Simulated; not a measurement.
The parent structure is CdIn₂Te₄ (space group I-4, No. 82).

```xyz
7
Lattice="-3.1169 3.1169 6.2100 3.1169 -3.1169 6.2100 3.1169 3.1169 -6.2100" Properties=species:S:1:pos:R:3 pbc="T T T"
Cd     0.0000     0.0000     0.0000
In     0.0000     0.0000     6.2100
In     0.0000     3.1169     3.1050
Te     1.7452     1.3870     1.7274
Te     1.3870     4.4886    -1.7274
Te     1.3717     1.7300     7.9374
Te     1.7300    -1.3717     4.4826
```

Cartesian axes are those of the cell as printed.

Computed with PBEsol/PAW, spin-orbit coupling left out.

Now apply this change: the cell is stretched by 2.25 % along z with no lateral relaxation, atoms relaxed at fixed cell.

**Question.** Predict the stress tensor and what it implies for the stiffness.

**Answer.** Stress of the strained cell less that of the base (GPa, compression positive):
```
  -0.43    0.00    0.00
   0.00   -0.43    0.00
   0.00    0.00   -0.85
```

Then −Δσ_ii/ε with ε = 0.0225 gives secant stiffness values (nonlinear terms included at this strain): C33 ≈ 38 GPa, C13 ≈ 19 GPa and C23 ≈ 19 GPa.

Whether these cells are dynamically stable was not tested.
